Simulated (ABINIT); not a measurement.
ABINIT run on NiAl (Pm-3m, 2 atoms in the cell): self-consistent single point.

Computed with PBE-D3(BJ), PAW (JTH v2.0 PBE PAW) (plane waves; ABINIT).

```
CELL_PARAMETERS angstrom
      2.89665     0.00000     0.00000
      0.00000     2.89665     0.00000
      0.00000     0.00000     2.89665
ATOMIC_POSITIONS crystal
  Al 0.50000 0.50000 0.50000
  Ni 0.00000 0.00000 0.00000
```

Reference input (self-consistent single point, DFT, PBE, plane waves, PAW (JTH v2.0 PBE PAW)): pseudos = [Al.GGA_PBE-JTH.xml, Ni.GGA_PBE-JTH.xml]; ecut = 60 Ry; pawecutdg = 120 Ry; pawxcdev = 0; ixc = 11; occopt = 7; tsmear = 0.272 eV; ngkpt = 13 13 13; nshiftk = 1; shiftk = 0 0 0; potentials = JTH v2.0 PBE PAW; nband = 16. This run's input differs from it in these lines:

```diff
@@ -19,2 +19,4 @@
 ixc 11
+vdw_xc 7
+vdw_tol 1.0e-10
 occopt 7
```

Log, with long lists cut:

```
--- !BeginCycle
solver: {iscf: 17, nstep: 100, nline: 4, wfoptalg: 10, }
tolerances: {toldfe: 1.00E-09, }
...

     iter   Etot(hartree)      deltaE(h)  residm     nres2
 ETOT  1  -170.74091524239    -1.707E+02 6.927E+00 5.447E+00
 ETOT  2  -173.07257631476    -2.332E+00 8.526E-02 1.021E+01
 ETOT  3  -173.05852524782     1.405E-02 2.422E-02 5.627E+00
 ETOT  4  -173.05386645543     4.659E-03 1.174E-02 2.392E+00
 ETOT  5  -173.04594976836     7.917E-03 3.666E-03 1.809E-01
   [... 3 lines left out ...]
 ETOT  9  -173.04548989543     3.526E-07 1.251E-04 2.505E-05
 ETOT 10  -173.04548981724     7.819E-08 1.673E-04 2.117E-07
 ETOT 11  -173.04548981732    -7.412E-11 8.972E-05 3.221E-08
 ETOT 12  -173.04548981726     5.969E-11 9.925E-05 3.980E-09
 At SCF step   12, etot is converged :
  for the second time, diff in etot=  5.969E-11 < toldfe=  1.000E-09

 Cartesian components of stress tensor (hartree/bohr^3)
  sigma(1 1)=  4.22067502E-04  sigma(3 2)=  0.00000000E+00
  sigma(2 2)=  4.22067502E-04  sigma(3 1)=  0.00000000E+00
  sigma(3 3)=  4.22067502E-04  sigma(2 1)=  0.00000000E+00

 ----iterations are completed or convergence reached----

 reduced coordinates (array xred) for    2 atoms
       0.500000000009      0.500000000009      0.500000000009
       0.000000000009      0.000000000009      0.000000000009
 cartesian forces (eV/Angstrom) at end:
    1     -0.00000000000000    -0.00000000000000    -0.00000000000000
    2     -0.00000000000000    -0.00000000000000    -0.00000000000000
 frms,max,avg= 0.0000000E+00 0.0000000E+00   0.000E+00  0.000E+00  0.000E+00 e/A
   [... lines left out ...]
 Fermi (or HOMO) energy (eV) =  11.34767   Average Vxc (eV)= -11.76559
   [... lines left out ...]
'-kT*entropy'       : -1.04681592056723E-03
total_energy        : -1.73045467458178E+02
total_energy_eV     : -4.70880664023762E+03
...

-Cartesian components of stress tensor (GPa)         [Pressure= -1.2418E+01 GPa]
- sigma(1 1)=  1.24176525E+01  sigma(3 2)=  0.00000000E+00
- sigma(2 2)=  1.24176525E+01  sigma(3 1)=  0.00000000E+00
- sigma(3 3)=  1.24176525E+01  sigma(2 1)=  0.00000000E+00

 Calculation completed.
```

The run converged in 12 iterations. Against the reference run the pressure goes from -6.47 to -12.42 GPa.

The starting cell has typed, rounded lattice constants, without a prior relaxation at this level. Its lattice was rescaled by a random factor within 2.5 % of one. Spin polarisation is off. The absolute pressures are doubtful: this lattice constant is close to PBE's equilibrium value for NiAl, so the plain PBE pressure should be small, not -6.47 GPa. They shouldn't be used to judge the equilibrium volume. The change between the two runs comes from the added dispersion term alone.

Cost on one core of a shared machine: roughly 50 s.
